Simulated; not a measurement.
## bcc W (0 0 1) on zinc-blende CuI (0 0 1) (film strained to the substrate, started from cuts of the bulks and a machine-learned relaxation; slabs Cu6I5 and W12, which can lie off the formulas)

A periodic stack without vacuum, bcc W (0 0 1) on zinc-blende CuI (0 0 1) (film strained to the substrate, started from cuts of the bulks and a machine-learned relaxation; slabs Cu6I5 and W12, which can lie off the formulas): substrate slab Cu6I5, film W12, surface cells [[1, 0], [1, 1]] and [[-1, 1], [-1, -1]], film strained by -4.5 and -4.5 %, outermost planes Cu/Cu and W/W as cut, which need not be the usual terminations and can put a slab off its formula.

The start was prepared with a machine-learned potential, and the result is one local minimum, with the in-plane cell held and forces under 0.04 eV/Å; the film can end far from its bulk form.

Computed with PBE (plane waves to 420 eV, PAW). Spin–orbit coupling is left out; the runs are not spin-polarised. Its k-point mesh 7×7×1, Fermi–Dirac width 0.05 eV.

- interface area = 18.5 Å²
- period = 27.25 Å
- heights between the nearest atoms of the two slabs at the two interfaces = 1.61 and 1.59 Å
- Cu–W contacts across the interfaces within 1.22 times the sum of covalent radii = 10, mean 2.86 Å
- I–W contacts across the interfaces within 1.22 times the sum of covalent radii = 2, mean 3.36 Å
- hole barrier (PBE) = 0.72 eV
- electron barrier (PBE) = 0.38 eV

```
Cu6W12I5
1.0
    4.29900     0.00021     0.08710
    0.00000     4.29921    -0.08389
   -0.49660    -1.63366    27.28269
Cu I W
6 5 12
Direct
  0.09502   0.05351   0.14370
  0.64167   0.49783   0.02461
  0.09480   0.16608   0.36726
  0.59632   0.60983   0.25569
  0.09857   0.32856   0.59848
  0.59263   0.71956   0.47926
  0.10950   0.52659   0.08885
  0.09560   0.63792   0.31144
  0.59654   0.08216   0.19989
  0.09264   0.76228   0.53407
  0.59435   0.19338   0.42300
  0.09761   0.35145   0.72238
  0.59751   0.83660   0.71941
  0.10133   0.87263   0.65749
  0.59703   0.28003   0.66225
  0.09856   0.40734   0.84220
  0.59510   0.90718   0.84206
  0.09752   0.87789   0.78107
  0.59748   0.37422   0.78097
  0.15504   0.46793   0.96630
  0.55942   0.96487   0.96053
  0.08693   0.93736   0.90341
  0.60018   0.43612   0.90107
```
